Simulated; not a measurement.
What Te → S does to Ge2Sb2Te5

The reference is Ge2Sb2Te5 (space group Cm, No. 8; a = 13.363 Å, b = 5.999 Å, c = 9.432 Å, α = γ = 90.00°, β = 134.61°; a cell from a computed database, its experimental status unchecked).

Modification: every Te is replaced by S, then cell and atoms are relaxed.

Level of theory: PBEsol (PAW, no SOC). Settings: 7×7×6 k-points, 0.05 eV Fermi–Dirac smearing, for the changed cell.

The volume per atom decreases by 7.33 Å³, from 29.90 Å³ to 22.57 Å³ and the density shrinks by 1.85 g/cm³ to 4.49 g/cm³. The shortest interatomic distance drops by 0.3094 Å to 2.436 Å and the band gap remains zero.

With Sb and Te present, leaving out spin-orbit coupling can change the band edges. Whether these cells are dynamically stable was not tested. As relaxed here, Ge2Sb2S5 is a hypothetical phase, not in the database extracts checked. The final runs are not spin-polarised. Gaps under 0.05 eV, about the width of the smearing, are given as zero. The zero or small gap of Ge2Sb2S5 and Ge2Sb2Te5 can change with the level of theory.
